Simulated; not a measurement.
A geometry from early in the relaxation of a constructed model of the (111)B surface of zinc-blende GaAs, As-terminated, 2x2 Al adatom at H3 (bottom of the slab: 3 H on 4 bottom sites).

Host crystal: zinc-blende GaAs, with a band gap (PBE, scalar-relativistic without spin-orbit coupling).

```
CELL_PARAMETERS angstrom
      8.12558     0.00000     0.00000
     -4.06279     7.03696     0.00000
      0.00000     0.00000    29.50000
ATOMIC_POSITIONS crystal
  Ga 0.33167 0.16833 0.32775
  Ga 0.83688 0.16861 0.32791
  Ga 0.33139 0.66312 0.32791
  Ga 0.83352 0.66648 0.33580
  As 0.16685 0.33315 0.35817
  As 0.66322 0.32691 0.35675
  As 0.17309 0.83678 0.35675
  As 0.66343 0.83657 0.35685
  Ga 0.16667 0.33333 0.44151
  Ga 0.66667 0.33333 0.44151
  Ga 0.16667 0.83333 0.44151
  Ga 0.66667 0.83333 0.44151
  As 0.00000 0.00000 0.46962
  As 0.50000 0.00000 0.46962
  As 0.00000 0.50000 0.46962
  As 0.50000 0.50000 0.46962
  Ga 0.99707 0.99806 0.55381
  Ga 0.50124 0.99876 0.55432
  Ga 0.99971 0.50029 0.55327
  Ga 0.50194 0.50293 0.55381
  As 0.33307 0.16693 0.58226
  As 0.83442 0.16842 0.58068
  As 0.33157 0.66558 0.58068
  As 0.83415 0.66585 0.58094
  Ga 0.33350 0.16650 0.66744
  Ga 0.82781 0.15626 0.66451
  Ga 0.34374 0.67219 0.66451
  Ga 0.82829 0.67171 0.66452
  As 0.16247 0.33753 0.69576
  As 0.67498 0.33753 0.69603
  As 0.16247 0.82502 0.69603
  As 0.66663 0.83337 0.69829
  H  0.33343 0.16657 0.27452
  H  0.83304 0.16627 0.27466
  H  0.33373 0.66696 0.27466
  Al 0.99992 0.50008 0.72784
```

Model: 36-atom slab, 13.3 Å thick at the start with caps and adatoms (thin: gaps and levels are the slab's own), 3x3x1 mesh, Fermi-Dirac 0.025 eV, dipole correction, one frame; symmetry of the start imposed; no spin (no spin-polarised run to compare, though such a face may carry moments), no spin-orbit, no U.

### Question
Which of the free atoms feel forces over three tenths of the largest in PBE, and what are they? Held atoms (counted from 1): 9, 10, 11, 12, 13, 14, 15, 16.

### Answer


```json
[
 {"atom": "Ga4", "Fx (eV/Å)": "-0.01", "Fy": "0.00", "Fz": "0.85"},
 {"atom": "Ga26", "Fx (eV/Å)": "0.00", "Fy": "-0.33", "Fz": "-0.21"},
 {"atom": "Ga27", "Fx (eV/Å)": "0.29", "Fy": "0.16", "Fz": "-0.21"},
 {"atom": "Ga28", "Fx (eV/Å)": "-0.29", "Fy": "0.17", "Fz": "-0.20"},
 {"atom": "As32", "Fx (eV/Å)": "0.00", "Fy": "0.00", "Fz": "0.38"},
 {"atom": "Ga25", "Fx (eV/Å)": "0.00", "Fy": "0.00", "Fz": "0.33"},
 {"atom": "Ga1", "Fx (eV/Å)": "-0.16", "Fy": "0.09", "Fz": "-0.24"},
 {"atom": "Ga2", "Fx (eV/Å)": "0.16", "Fy": "0.09", "Fz": "-0.23"},
 {"atom": "Ga3", "Fx (eV/Å)": "0.00", "Fy": "-0.18", "Fz": "-0.23"}
]
```
